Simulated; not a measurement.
A set of cells, compared by their density of states at the Fermi level.

Cell A: TiPd (CsCl type, Pm-3m), 2 atoms in the cell; this is a cell whose start was taken from, or built on, an entry of a structure database, and that this text hasn't matched to a measured one; spin state with r2SCAN: run without spin, k-point mesh 16×16×16 on the run's own vectors.
```
CELL_PARAMETERS angstrom
      3.15654     0.00000     0.00000
      0.00000     3.15654     0.00000
      0.00000     0.00000     3.15654
ATOMIC_POSITIONS crystal
  Ti 0.50000 0.50000 0.50000
  Pd 0.00000 0.00000 0.00000
```

Cell B: TiPd (Pmma), 4 atoms in the cell; this is a cell whose start was taken from, or built on, an entry of a structure database, and that this text hasn't matched to a measured one; spin state with r2SCAN: run without spin, k-point mesh 18×10×10 on the run's own vectors.
```
CELL_PARAMETERS angstrom
      0.00000    -2.78135     0.00000
     -4.56822     0.00000     0.00000
      0.00000     0.00000    -4.86316
ATOMIC_POSITIONS crystal
  Ti 0.00000 0.75000 0.29669
  Ti 0.00000 0.25000 0.70331
  Pd 0.50000 0.75000 0.81237
  Pd 0.50000 0.25000 0.18763
```

Computed with an electronic-structure code (plane waves, PAW), the program's default PAW set, cutoff 500 eV. The structures are at rest with r2SCAN. Neutral cells; Fermi-Dirac smearing of at most 0.10 eV in the solids, energies taken to zero width. Spin-orbit coupling is left out. A dispersion term ran beside these levels; it doesn't touch the electrons. Both spins, broadened by a Gaussian of 0.2 eV on the run's mesh.

Q: Give the density of states at the Fermi level (states/eV per atom) at the level r2SCAN, cell by cell.

A: 
```
system  r2SCAN
------  ------
A          1.4
B          1.1
```

With r2SCAN the value of A exceeds that of B.

The program is an electronic-structure code.
